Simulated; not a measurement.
A 217-atom cell of Si vacancy + Sb interstitial + Si interstitial in silicon, charge +1, off equilibrium (a step of a relaxation). Calculation: PBE, PAW (plane waves to 420 eV). Γ-point k-points, no spin polarisation. The relaxation began from the geometry relaxed at the charge before, with small random moves. Other starts of this defect can end lower.

```
217
Lattice="16.410 0.000 0.000 0.000 16.410 0.000 0.000 0.000 16.410" Properties=species:S:1:pos:R:3 pbc="T T T"
Si    -0.007     0.003     0.000
Si    -0.004     2.732     2.736
Si     1.370     1.367     1.363
Si     1.371     4.097     4.101
Si     2.732     0.005     2.743
Si     2.737     2.741     0.000
Si     4.103     1.372     4.101
Si     4.109     4.104     1.370
Si    -0.009    -0.004     5.472
Si     0.008     2.733     8.210
Si     1.347     1.386     6.833
Si     1.371     4.106     9.577
Si     2.691     0.040     8.221
Si     2.742     2.739     5.471
Si     4.093     1.387     9.577
Si     4.107     4.107     6.835
Si    -0.005     0.007    10.952
Si    -0.008     2.736    13.675
Si     1.365     1.375    12.310
Si     1.372     4.104    15.038
Si     2.736     0.003    13.682
Si     2.731     2.745    10.944
Si     4.100     1.374    15.046
Si     4.094     4.106    12.310
Si     0.006     5.466    -0.002
Si     0.015     8.206     2.725
Si     1.379     6.832     1.364
Si     1.365     9.568     4.096
Si     2.744     5.469     2.731
Si     2.734     8.207    -0.004
Si     4.101     6.837     4.100
Si     4.101     9.580     1.368
Si     0.015     5.466     5.473
Si     0.005     8.208     8.207
Si     1.371     6.832     6.840
Si     1.368     9.577     9.580
Si     2.732     5.471     8.213
Si     2.735     8.208     5.462
Si     4.102     6.834     9.581
Si     4.090     9.579     6.837
Si    -0.003     5.473    10.945
Si     0.004     8.200    13.677
Si     1.365     6.833    12.307
Si     1.360     9.572    15.054
Si     2.741     5.474    13.681
Si     2.728     8.213    10.947
Si     4.098     6.842    15.046
Si     4.055     9.569    12.365
Si     0.010    10.942     0.013
Si    -0.005    13.680     2.731
Si     1.369    12.305     1.378
Si     1.363    15.040     4.098
Si     2.731    10.948     2.737
Si     2.727    13.684     0.009
Si     4.095    12.310     4.107
Si     4.103    15.048     1.373
Si     0.001    10.944     5.466
Si    -0.005    13.680     8.210
Si     1.361    12.307     6.841
Si     1.356    15.054     9.574
Si     2.731    10.950     8.209
Si     2.716    13.681     5.467
Si     4.085    12.339     9.563
Si     4.016    15.133     6.816
Si     0.001    10.939    10.948
Si    -0.008    13.675    13.685
Si     1.354    12.311    12.318
Si     1.367    15.045    15.051
Si     2.702    10.951    13.706
Si     2.717    13.688    10.954
Si     4.088    12.306    15.054
Si     4.093    15.053    12.311
Si     5.461     0.006     0.014
Si     5.464     2.743     2.732
Si     6.834     1.367     1.370
Si     6.839     4.096     4.102
Si     8.203     0.001     2.732
Si     8.206     2.729     0.006
Si     9.571     1.364     4.102
Si     9.575     4.080     1.350
Si     5.457     0.011     5.465
Si     5.468     2.734     8.207
Si     6.837     1.370     6.840
Si     6.837     4.107     9.572
Si     8.192     0.011     8.210
Si     8.209     2.730     5.468
Si     9.574     1.368     9.575
Si     9.580     4.098     6.830
Si     5.462     0.017    10.948
Si     5.470     2.735    13.684
Si     6.834     1.373    12.320
Si     6.834     4.095    15.058
Si     8.198     0.024    13.704
Si     8.200     2.732    10.944
Si     9.578     1.380    15.055
Si     9.571     4.097    12.308
Si     5.467     5.466     0.002
Si     5.461     8.203     2.727
Si     6.836     6.834     1.364
Si     6.834     9.574     4.079
Si     8.204     5.430     2.703
Si     8.200     8.199    -0.002
Si     9.585     6.776     4.050
Si     9.576     9.570     1.365
Si     5.471     5.476     5.466
Si     5.445     8.167     8.157
Si     6.853     6.834     6.840
Si     6.668     9.476     9.726
Si     8.212     5.460     8.212
Si     8.173     8.118     5.368
Si     9.584     6.838     9.555
Si     9.893     9.288     6.489
Si     5.470     5.464    10.954
Si     5.456     8.201    13.687
Si     6.826     6.799    12.352
Si     6.829     9.572    15.051
Si     8.206     5.448    13.696
Si     8.221     8.152    10.967
Si     9.575     6.832    15.047
Si     9.562     9.578    12.317
Si     5.467    10.946    -0.001
Si     5.467    13.680     2.741
Si     6.831    12.306     1.369
Si     6.834    15.044     4.107
Si     8.205    10.933     2.717
Si     8.207    13.676     0.004
Si     9.570    12.311     4.082
Si     9.569    15.045     1.363
Si     5.455    10.924     5.460
Si     5.365    13.773     8.164
Si     6.718    12.440     6.794
Si     6.802    15.068     9.560
Si     8.212    13.687     5.465
Si     9.661    12.482     9.732
Si     9.563    15.053     6.833
Si     5.387    10.966    11.036
Si     5.457    13.690    13.694
Si     6.822    12.322    12.347
Si     6.830    15.057    15.056
Si     8.199    10.942    13.691
Si     8.172    13.724    11.015
Si     9.578    12.312    15.048
Si     9.573    15.094    12.356
Si    10.940     0.004     0.000
Si    10.942     2.720     2.721
Si    12.304     1.357     1.363
Si    12.317     4.081     4.082
Si    13.670    -0.004     2.737
Si    13.677     2.736    -0.003
Si    15.041     1.361     4.095
Si    15.042     4.101     1.362
Si    10.940     0.007     5.468
Si    10.940     2.725     8.208
Si    12.310     1.359     6.836
Si    12.312     4.097     9.569
Si    13.674    -0.002     8.206
Si    13.678     2.718     5.471
Si    15.039     1.372     9.573
Si    15.069     4.072     6.826
Si    10.936     0.000    10.952
Si    10.938     2.729    13.673
Si    12.312     1.368    12.307
Si    12.313     4.103    15.035
Si    13.670    -0.001    13.684
Si    13.677     2.729    10.948
Si    15.036     1.365    15.043
Si    15.047     4.101    12.304
Si    10.938     5.464    -0.004
Si    10.942     8.196     2.720
Si    12.318     6.832     1.362
Si    12.368     9.556     4.048
Si    13.681     5.459     2.736
Si    13.677     8.206    -0.006
Si    15.063     6.831     4.092
Si    15.064     9.568     1.349
Si    10.949     5.443     5.452
Si    11.084     8.061     8.144
Si    12.427     6.717     6.791
Si    12.311     9.563     9.560
Si    13.739     5.406     8.212
Si    13.707     8.188     5.452
Si    15.049     6.837     9.572
Si    15.053     9.566     6.836
Si    10.944     5.461    10.936
Si    10.933     8.207    13.673
Si    12.310     6.834    12.308
Si    12.315     9.567    15.042
Si    13.674     5.468    13.677
Si    13.685     8.202    10.938
Si    15.045     6.832    15.043
Si    15.046     9.574    12.316
Si    10.943    10.944    -0.005
Si    10.937    13.676     2.724
Si    12.312    12.305     1.372
Si    12.302    15.038     4.098
Si    13.714    10.937     2.700
Si    13.672    13.678     0.000
Si    15.045    12.310     4.101
Si    15.036    15.036     1.363
Si    11.019    10.967     5.364
Si    10.952    13.681     8.209
Si    12.311    12.288     6.840
Si    12.307    15.045     9.579
Si    13.688    10.927     8.210
Si    13.669    13.675     5.470
Si    15.039    12.311     9.579
Si    15.037    15.044     6.842
Si    10.958    10.975    11.001
Si    10.938    13.681    13.683
Si    12.349    12.317    12.358
Si    12.303    15.042    15.055
Si    13.695    10.934    13.697
Si    13.680    13.673    10.954
Si    15.053    12.311    15.063
Si    15.040    15.046    12.307
Sb     9.104    10.037     8.690
Si     7.238    11.926     9.014
```

Problem. Which atoms (counted from 1) feel the largest forces, and how much energy is released by the end of this relaxation?

Solution. 
| atom | Fx | Fy | Fz | size (eV/Å) |
|---|---|---|---|---|
| Sb216 | -0.53 | 0.60 | 0.90 | 1.20 |
| Si112 | -0.25 | -0.31 | -0.81 | 0.90 |
| Si141 | -0.45 | 0.37 | -0.15 | 0.60 |
| Si208 | 0.35 | -0.42 | -0.08 | 0.55 |
| Si136 | 0.08 | 0.38 | -0.37 | 0.54 |
| Si201 | 0.01 | 0.23 | -0.44 | 0.50 |
Relaxation lowers the energy by 0.21 eV.
